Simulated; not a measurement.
Partial pair distribution functions of a relaxed model of amorphous zirconia (Zr30O60), broadened by 0.06 Å; density 5.43 g/cm³. These are PBE, scalar-relativistic without spin-orbit coupling (plane waves to 420 eV, PAW) values and carry that method's errors.

A CHGNet melt-quench gave the starting glass, which DFT then relaxed. O atoms were pushed apart under 1.9 Å during the dynamics, to hinder bonds among them. The hot cell started wider than the set density and was brought back towards it in steps. It is the lowest in DFT energy of 4 quenches. It is a model cell: composition and starting density were chosen by hand, and all elements were melted together. No dispersion term was used. A short ab initio anneal came between quench and relaxation. Its density started from a set value of 5.26 and ended at 5.43 g/cm³. The quench (nominally 240 K/ps over its main leg) was far faster than any real one, so the model tends to hold more defects than a real film. One small periodic cell is one sample of the glass; other quenches scatter about these values. Volume and shape were free in the relaxation.

```tsv
r (Å)	g Zr-O	g Zr-Zr	g O-O
1.75	0.00	0.00	0.00
1.85	0.18	0.00	0.00
1.95	1.74	0.00	0.00
2.05	5.55	0.00	0.00
2.15	6.64	0.00	0.00
2.25	4.09	0.00	0.00
2.35	1.83	0.00	0.14
2.45	0.67	0.00	0.74
2.55	0.27	0.00	2.17
2.65	0.17	0.00	2.88
2.75	0.20	0.00	2.48
2.85	0.19	0.00	2.29
2.95	0.21	0.01	1.87
3.05	0.23	0.28	1.47
3.15	0.30	0.84	1.21
3.25	0.29	2.08	0.98
3.35	0.34	2.79	0.82
3.45	0.50	3.20	0.99
3.55	0.48	3.36	0.76
3.65	0.70	2.90	0.48
3.75	0.91	1.94	0.73
3.85	1.01	1.43	1.00
3.95	1.13	1.78	0.94
4.05	1.16	1.13	1.05
4.15	1.26	0.85	1.01
4.25	1.24	0.85	0.80
4.35	1.18	0.56	0.68
4.45	1.53	0.40	0.60
4.55	1.52	0.42	0.63
4.65	1.34	0.37	0.62
4.75	1.22	0.38	0.75
4.85	1.10	0.42	1.02
4.95	1.04	0.40	1.15
5.05	1.19	0.44	1.25
5.15	1.17	0.61	1.12
```

Within 2.62 Å each Zr has 6.57 O neighbours on average.
